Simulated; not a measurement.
# InAs: uniaxial strain ε_zz = +2.94 %

The reference is InAs in the zinc blende structure (space group F-43m, No. 216; a = 6.187 Å). Axes: x, y, z lie along the cube axes.

One thing is altered: uniaxial strain ε_zz = +2.94 %, all other strain components held at zero; the atoms relax in the strained cell.

The values are results of PBE, no spin-orbit coupling, not measurements. k-mesh 9×9×9 (Γ-centred); smearing 0.05 eV (Fermi–Dirac).

| quantity | base | changed | shift |
|---|---|---|---|
| volume per atom | 29.60 Å³ | 30.47 Å³ | +0.87 Å³ |
| space group | F-43m (No. 216) | I-4m2 (No. 119) | – |
| shortest interatomic distance | 2.679 Å | 2.705 Å | +0.0265 Å |
| energy relative to the base (free energy F) | 0 meV/atom | +5.5 meV/atom | +5.5 meV/atom |
| pressure (mean of the normal stresses, compression positive) | 0.0 GPa | -1.3 GPa | -1.3 GPa |
| band gap | zero | zero | – |
| stress (xx, yy, zz, yz, xz, xy; compression positive) (rough) | – | (-1.0, -1.0, -2.0, 0.0, 0.0, 0.0) GPa | – |

Cost of the whole job for the changed cell (relaxation, final SCF and bands): about 40 core-seconds (a rough figure).

Without a gap, meshes like the base's 9×9×9 leave anisotropic stresses uncertain by several tenths of a GPa, and small strain energies with them. No phonon test of stability was made. The final runs are not spin-polarised. A zero or small gap of InAs can be the functional's error rather than a property of the material.
